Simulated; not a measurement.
We look at the formation energy of Ge_Al in Al (fcc, Fm-3m). Reaction: Ge (diamond) + 107 Al (fcc) → cell A.

Cell A: a supercell of 108 sites of Al (fcc, Fm-3m) with Ge on an Al site (12 Al at 2.88 Å); spin state with PBE: run without spin, k-point mesh 3×3×3.
```
CELL_PARAMETERS angstrom
     12.12333     0.00000     0.00000
      0.00000    12.12333     0.00000
      0.00000     0.00000    12.12333
ATOMIC_POSITIONS crystal
  Al 0.99999 0.00000 0.00000
  Al 0.00000 0.16666 0.16666
  Al 0.16667 0.00000 0.16663
  Al 0.16667 0.16663 0.00000
  Al 0.99996 0.00000 0.33334
  Al 0.99996 0.16662 0.50000
  Al 0.16661 0.00000 0.50000
  Al 0.16668 0.16671 0.33334
  Al 0.99996 0.00000 0.66666
  Al 0.00000 0.16666 0.83334
  Al 0.16667 0.00000 0.83337
  Al 0.16668 0.16671 0.66666
  Al 0.99996 0.33334 0.00000
  Al 0.99996 0.50000 0.16662
  Al 0.16668 0.33334 0.16671
  Al 0.16661 0.50000 0.00000
  Al 0.00004 0.33334 0.33334
  Al 0.00034 0.50000 0.50000
  Al 0.16514 0.33181 0.50000
  Al 0.16514 0.50000 0.33181
  Al 0.00004 0.33334 0.66666
  Al 0.99996 0.50000 0.83338
  Al 0.16668 0.33334 0.83329
  Al 0.16514 0.50000 0.66819
  Al 0.99996 0.66666 0.00000
  Al 0.00000 0.83334 0.16666
  Al 0.16668 0.66666 0.16671
  Al 0.16667 0.83337 0.00000
  Al 0.00004 0.66666 0.33334
  Al 0.99996 0.83338 0.50000
  Al 0.16514 0.66819 0.50000
  Al 0.16668 0.83329 0.33334
  Al 0.00004 0.66666 0.66666
  Al 0.00000 0.83334 0.83334
  Al 0.16668 0.66666 0.83329
  Al 0.16668 0.83329 0.66666
  Al 0.33333 0.00000 0.00000
  Al 0.33333 0.16662 0.16662
  Al 0.49999 0.00000 0.16663
  Al 0.49999 0.16663 0.00000
  Al 0.33333 0.00000 0.33327
  Al 0.33333 0.16700 0.50000
  Al 0.50006 0.00000 0.50000
  Al 0.49999 0.16671 0.33334
  Al 0.33333 0.00000 0.66673
  Al 0.33333 0.16662 0.83338
  Al 0.49999 0.00000 0.83337
  Al 0.49999 0.16671 0.66666
  Al 0.33333 0.33327 0.00000
  Al 0.33333 0.50000 0.16700
  Al 0.49999 0.33334 0.16671
  Al 0.50006 0.50000 0.00000
  Al 0.33333 0.33181 0.33181
  Ge 0.33333 0.50000 0.50000
  Al 0.50152 0.33181 0.50000
  Al 0.50152 0.50000 0.33181
  Al 0.33333 0.33181 0.66819
  Al 0.33333 0.50000 0.83300
  Al 0.49999 0.33334 0.83329
  Al 0.50152 0.50000 0.66819
  Al 0.33333 0.66673 0.00000
  Al 0.33333 0.83338 0.16662
  Al 0.49999 0.66666 0.16671
  Al 0.49999 0.83337 0.00000
  Al 0.33333 0.66819 0.33181
  Al 0.33333 0.83300 0.50000
  Al 0.50152 0.66819 0.50000
  Al 0.49999 0.83329 0.33334
  Al 0.33333 0.66819 0.66819
  Al 0.33333 0.83338 0.83338
  Al 0.49999 0.66666 0.83329
  Al 0.49999 0.83329 0.66666
  Al 0.66667 0.00000 0.00000
  Al 0.66667 0.16666 0.16666
  Al 0.83333 0.00000 0.16666
  Al 0.83333 0.16666 0.00000
  Al 0.66670 0.00000 0.33334
  Al 0.66671 0.16662 0.50000
  Al 0.83333 0.00000 0.50000
  Al 0.83333 0.16663 0.33334
  Al 0.66670 0.00000 0.66666
  Al 0.66667 0.16666 0.83334
  Al 0.83333 0.00000 0.83334
  Al 0.83333 0.16663 0.66666
  Al 0.66670 0.33334 0.00000
  Al 0.66671 0.50000 0.16662
  Al 0.83333 0.33334 0.16663
  Al 0.83333 0.50000 0.00000
  Al 0.66663 0.33334 0.33334
  Al 0.66633 0.50000 0.50000
  Al 0.83333 0.33327 0.50000
  Al 0.83333 0.50000 0.33327
  Al 0.66663 0.33334 0.66666
  Al 0.66671 0.50000 0.83338
  Al 0.83333 0.33334 0.83337
  Al 0.83333 0.50000 0.66673
  Al 0.66670 0.66666 0.00000
  Al 0.66667 0.83334 0.16666
  Al 0.83333 0.66666 0.16663
  Al 0.83333 0.83334 0.00000
  Al 0.66663 0.66666 0.33334
  Al 0.66671 0.83338 0.50000
  Al 0.83333 0.66673 0.50000
  Al 0.83333 0.83337 0.33334
  Al 0.66663 0.66666 0.66666
  Al 0.66667 0.83334 0.83334
  Al 0.83333 0.66666 0.83337
  Al 0.83333 0.83337 0.66666
```

Reference: Ge (diamond, Fd-3m), 64 atoms in the cell, the relaxed perfect crystal repeated, atoms not moved again, k-point mesh 2×2×2 on the run's own vectors.

Reference: Al (fcc, Fm-3m), 108 atoms in the cell, the relaxed perfect crystal repeated, atoms not moved again, k-point mesh 3×3×3 on the run's own vectors.

All numbers come from an electronic-structure code, plane waves with PAW, the program's default PAW set, cutoff 420 eV. The structures are at rest with PBE, within the held lattices. Neutral cells; Fermi-Dirac smearing of at most 0.10 eV in the solids, energies taken to zero width. Larger cells are relaxed from a start prepared with the learned potential CHGNet, on a coarser mesh till forces fall under 0.03 eV/Å, which some starts already meet. A dispersion term (D3(BJ), or D4 for r2SCAN) was computed beside these levels and is taken off wherever the name lacks it. Space groups of crystals are read within 0.01 Å. No zero-point or thermal terms. Cells are local rest points, mostly with their start's symmetry. Values are for these cell sizes. Mesh and cell size may move defect energies by 0.1 eV or more. Cell A has symmetry Pm-3m within 0.02 Å and got no random move, so less symmetric positions, which may lie lower, weren't tried.

Give the value at the level PBE.

0.35 eV, for Ge (diamond) + 107 Al (fcc) → cell A.
